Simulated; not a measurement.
**SnO2 with two functionals, O → S**

Base system: SnO₂ in the rutile structure (space group P4_2/mnm, No. 136; a = 4.828 Å, c = 3.238 Å).

(Cell as relaxed with PBE.)

Levels (PAW, earlier PAW set): PBE (420 eV, no spin-orbit coupling); PBEsol (420 eV, spin-orbit coupling left out).

Each level relaxes its own structure.

```csv
base,PBE,PBEsol
volume per atom,12.58 Å³,12.17 Å³
lattice parameter a,4.828 Å,4.769 Å
band gap,0.68 eV,0.92 eV
```

It is then changed as follows: S takes the place of O on all its sites, then cell and atoms are relaxed.

| quantity | PBE | PBEsol |
|---|---|---|
| c/a ratio | 0.614 | ? |
| shortest interatomic distance | 2.540 Å | ? |
| band gap | zero | ? |

Problem. Predict the PBEsol column.

Solution. 
- c/a ratio, PBEsol: 0.624
- shortest interatomic distance, PBEsol: 2.518 Å
- band gap, PBEsol: zero

PBE's c/a ratio lies 0.010 below PBEsol's; PBE's shortest interatomic distance lies 0.022 Å above PBEsol's (0.9 %); the two agree on the band gap. Neither level is exact; PBEsol is the comparison here, not a measurement.

No phonon test of stability was made. As relaxed here, SnS2 is a hypothetical phase, not in the database extracts checked. The final runs are not spin-polarised. A zero or small gap of SnS2 can be the functional's error rather than a property of the material.
